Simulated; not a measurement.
Surface energy of faces of hcp Mg in PBE and in LDA, in the program (plane waves, PAW). Symmetric slabs relaxed with PBE from ideal cuts in 1x1 cells (the lowest computed cut and spin start of each face; real faces may reconstruct in larger cells); LDA values are single points on them, with the bulk at the same level. No spin-orbit coupling, no U.

```csv
face,PBE (J/m²),LDA (J/m²)
(0001),0.53,0.63
(10-10),0.63,0.70
(10-11),0.66,?
(10-12),0.72,0.81
(11-20),0.73,0.81
(11-21),0.75,0.84
(11-22),0.72,0.81
(20-21),0.64,0.72
(21-30),0.70,0.77
```

Fit a straight line y = a·x + b by least squares to the 8 complete rows (x: PBE (J/m²); y: LDA (J/m²)).

the means are x̄ = 0.6775 and ȳ = 0.7612; Σ(x − x̄)² = 0.037550 and Σ(x − x̄)(y − ȳ) = 0.036425, so a = 0.970 and b = ȳ − a·x̄ = 0.104. The largest residual is 0.015.

What does the line predict for the withheld row, (10-11), and what did the calculation give?

the line gives 0.74; the calculation gave 0.75, a miss of 0.01, of the size of the fitted rows' scatter and rounding.

The program is a quantum-chemistry and plane-wave code.
